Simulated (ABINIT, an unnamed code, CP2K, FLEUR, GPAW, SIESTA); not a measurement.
YBrO (P4/nmm, 6 atoms in the cell) computed with different codes at matched settings

Self-consistent single point.

```xyz
6
Lattice="3.8182 0.0000 0.0000 0.0000 3.8182 0.0000 0.0000 0.0000 8.5922" Properties=species:S:1:pos:R:3 pbc="T T T"
Y      0.0000     1.9091     1.1186
Y      1.9091     0.0000     7.4736
Br     0.0000     1.9091     5.8322
Br     1.9091     0.0000     2.7600
O      0.0000     0.0000     0.0000
O      1.9091     1.9091     0.0000
```

Shared settings, as the unnamed code writes them: kpoints.mp_grid.grid = 7 7 3; scf.occupations.method = fermi_dirac; scf.occupations.width = 0.05 eV. Potentials and cutoffs stand in the table.

| code | model | pressure (GPa) | largest force (eV/Å) | gap on the mesh (eV) | cutoff |
|---|---|---|---|---|---|
| GPAW | LDA (Perdew-Wang 92), GPAW PAW datasets LDA (gpaw-data 1.0.1) | – | 0.327 | 4.309 | 900 eV |
| unnamed code | LDA (PW92), PAW files made with PBE | -3.42 | 0.188 | 4.307 | default |
| SIESTA | LDA PW92, numerical atomic orbitals DZP, PseudoDojo LDA standard norm-conserving potentials (rewritten from UPF to PSML) | -4.33 | 0.090 | 4.278 | grid 400 Ry |
| ABINIT | LDA (PW92), norm-conserving pseudopotentials (PseudoDojo nc-sr-04 LDA standard) | -3.36 | 0.204 | 4.309 | 42 Ha |
| CP2K | LDA (Pade form), GPW, DZVP-MOLOPT-SR-GTH basis, GTH-PADE potentials (GTH_POTENTIALS) | -3.55 | 0.192 | 4.378 | grid 500 Ry |
| FLEUR | LDA (Perdew-Zunger), all-electron FLAPW (FLEUR), scalar-relativistic valence | – | 0.259 | 4.339 | Kmax 4.4 1/bohr |

Size of the force on each atom (eV/Å): Sizes of forces hide their directions.

| code | Y1 | Y2 | Br3 | Br4 | O5 | O6 |
|---|---|---|---|---|---|---|
| GPAW | 0.327 | 0.327 | 0.130 | 0.130 | 0.000 | 0.000 |
| unnamed code | 0.188 | 0.188 | 0.124 | 0.124 | 0.000 | 0.000 |
| SIESTA | 0.090 | 0.090 | 0.067 | 0.067 | 0.000 | 0.000 |
| ABINIT | 0.204 | 0.204 | 0.127 | 0.127 | 0.000 | 0.000 |
| CP2K | 0.192 | 0.192 | 0.114 | 0.114 | 0.000 | 0.000 |
| FLEUR | 0.259 | 0.259 | 0.124 | 0.124 | 0.000 | 0.000 |

A dash marks a value that a program does not give, or that is left out as unsure.

Gaps are read on the mesh.

The spread over the programs that give each value: pressure within 0.97 GPa; largest force within 0.237 eV/Å; gap on the mesh within 0.100 eV.

SIESTA and CP2K use small atom-centred bases, whose incompleteness enters pressures, forces and empty levels differently from a plane-wave cutoff. FLEUR treats all electrons, but the usual bases taken here (sphere radii, linearisation, local orbitals, empty states) were not tested for convergence, so the values are no reference for the others. The unnamed code's pressure is given at a fixed set of plane waves, as the other plane-wave codes print theirs; with its correction for the finite basis it is -3.25 GPa. The pressure of GPAW is left out: its cutoff lies under the one at which its stress was checked. In the force vectors, GPAW (by 0.123) and SIESTA (by 0.293) lie more than 0.08 eV/Å from the median of the plane-wave programs.

The starting cell comes from a database of computed structures (which also holds hypothetical and non-ambient phases and stackings), without a prior relaxation at this level. Its lattice was rescaled by a random factor within 2.5 % of one.

Keys are those of the unnamed code.
